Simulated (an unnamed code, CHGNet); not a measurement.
**L1₀ (CuAu-type) CoPt, c axis length**

Reference value: 3.707 Å (measured, temperature not stated, no zero-point or thermal correction; as tabulated in Karoui et al. (2013), arXiv:1204.5845).

| level (code) | value (Å) | difference (%) |
|---|---|---|
| CHGNet 0.3.0 | 3.673 | -0.92 |
| PBE (unnamed code) | 3.728 | +0.57 |
| rVV10 (unnamed code) | 3.744 | +1.00 |
| r²SCAN-D4 (unnamed code) | 3.715 | +0.22 |
| B3LYP (VWN-RPA form) (unnamed code) | 3.665 | -1.13 |

The reference's temperature isn't stated, so close values are not ranked against it.

The measured value isn't corrected to a static lattice, so vibrations enter the comparison. Spin-polarised runs: PBE (parallel moments), rVV10 (parallel moments), r²SCAN-D4 (parallel moments), B3LYP (VWN-RPA form) (parallel moments). Density-functional levels without +SOC have no spin–orbit coupling. Cutoffs and k meshes differ between the levels. The unnamed code's density-functional and Hartree–Fock values are scalar-relativistic unless marked +SOC, with PAW data made under PBE.

Machine-learned potentials (CHGNet 0.3.0) are trained on DFT data: a solid inside that data is no test of them.

Differences are worked out from the printed values.

The unnamed code is a program for electronic structure.
